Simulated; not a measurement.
**Several settings converged on CaSi2 (P-3m1, 3 atoms in the cell)**

```xyz
3
Lattice="3.8650 0.0000 0.0000 -1.9325 3.3472 0.0000 0.0000 0.0000 4.8931" Properties=species:S:1:pos:R:3 pbc="T T T"
Ca     0.0000     0.0000     0.0000
Si     1.9325     1.1157     2.8594
Si     0.0000     2.2314     2.0337
```

Base method: LDA (PW92), default PAW files made with PBE (plane waves).

Base settings: basis.ecutwfc = 420 eV; kpoints.mp_grid.grid = 10 10 7; hamiltonian.xc = lda; hamiltonian.pseudopotentials = {kind: paw} (the program's default PAW files); scf.occupations.method = gaussian; scf.occupations.width = 0.1 eV.

The count of work is k-points × plane waves × bands × iterations; it is no time. Core times come from one kind of shared machine, to one figure; runs under 30 s give none.

**Zone-centre phonons against the cutoff**

In this ladder: phonons.method = dfpt.

The mesh stays at the base's, so the ladder's end is converged at best in this setting alone.

Frequencies are those of the unrelaxed cell, without the LO-TO term of polar crystals.

Only quantities that move along the ladder and can be compared are tabulated.

| basis.ecutwfc | highest zone-centre frequency (cm⁻¹) | lowest optical frequency (cm⁻¹) | core time / last (rough) |
|---|---|---|---|
| 210 eV | 443.0 | 174.0 | – |
| 250 eV | 439.1 | 176.5 | – |
| 295 eV | 432.3 | 171.3 | 0.3 |
| 355 eV | 432.6 | 171.6 | 0.4 |
| 420 eV | 433.1 | 171.6 | 0.6 |
| 505 eV | 433.1 | 171.6 | 0.6 |
| 630 eV | 433.1 | 171.6 | 1 |

Coarsest basis.ecutwfc that holds the lowest optical frequency within 2 cm⁻¹ of the last step, with all finer ones: 295 eV, at about 0.3 of the last step's time; the step before is off by 4.8 cm⁻¹.

Coarsest basis.ecutwfc that holds the highest zone-centre frequency within 1 cm⁻¹ of the last step, with all finer ones: 295 eV, at about 0.3 of the last step's time; the step before is off by 6.0 cm⁻¹.

**The force threshold of a relaxation**

On CaSi2 (P3m1, 3 atoms in the cell): one atom moved by 0.15 angstrom.

In this ladder: relax = atoms.

The mesh stays at the base's, so the ladder's end is converged at best in this setting alone.

Only quantities that move along the ladder and can be compared are tabulated.

| relax.f_tol | free energy less the last step's (meV/atom) | largest force left (eV/Å) | relaxation steps | core time / last (rough) |
|---|---|---|---|---|
| 0.2 eV/Å | 0.16 | 0.0524 | 2 | – |
| 0.1 eV/Å | 0.16 | 0.0523 | 3 | – |
| 0.05 eV/Å | 0.00 | 0.0051 | 3 | – |
| 0.03 eV/Å | 0.00 | 0.0051 | 3 | – |
| 0.02 eV/Å | 0.00 | 0.0002 | 7 | 0.7 |
| 0.01 eV/Å | 0.00 | 0.0002 | 8 | 0.7 |
| 0.005 eV/Å | 0.00 | 0.0002 | 8 | 0.7 |
| 0.002 eV/Å | 0.00 | 0.0002 | 8 | 0.8 |
| 0.001 eV/Å | 0.00 | 0.0002 | 10 | 1 |

Coarsest relax.f_tol that holds the free energy within 0.1 meV/atom of the last step, with all finer ones: 0.05 eV/Å; the step before is off by 0.16 meV/atom.

Coarsest relax.f_tol that holds the largest force left within 0.01 eV/Å of the last step, with all finer ones: 0.05 eV/Å; the step before is off by 0.052 eV/Å.

**The size of a vacancy's supercell**

On CaSi2 (P-3m1, 6 atoms in the cell), and larger cells.

Steps: 2 x 1 x 1 supercell, one Si atom taken out, nothing relaxed; 2 x 2 x 1 supercell, one Si atom taken out, nothing relaxed; and so on, with the mesh thinned in proportion.

Only quantities that move along the ladder and can be compared are tabulated.

| atoms | energy of the cell with the vacancy less the whole one (holds the removed atom on the program's zero: only its change counts) (eV) | count of work / last | core time / last (rough) |
|---|---|---|---|
| 6 | 610.502 | 0.088 | – |
| 12 | 610.587 | 0.084 | – |
| 24 | 610.607 | 0.26 | 0.1 |
| 36 | 610.501 | 1.4 | 1.0 |
| 54 | 610.510 | 1.0 | 1 |

Smallest size that holds the energy of the cell with the vacancy less the whole one (holds the removed atom on the program's zero: only its change counts) within 0.05 eV of the last step, with all finer ones: 36; the step before is off by 0.097 eV.

On the base run: the starting cell comes from a database of computed structures (which also holds hypothetical and non-ambient phases and stackings), without a prior relaxation at this level. Its lattice was rescaled by up to half a per cent.

Keys are those of the program.
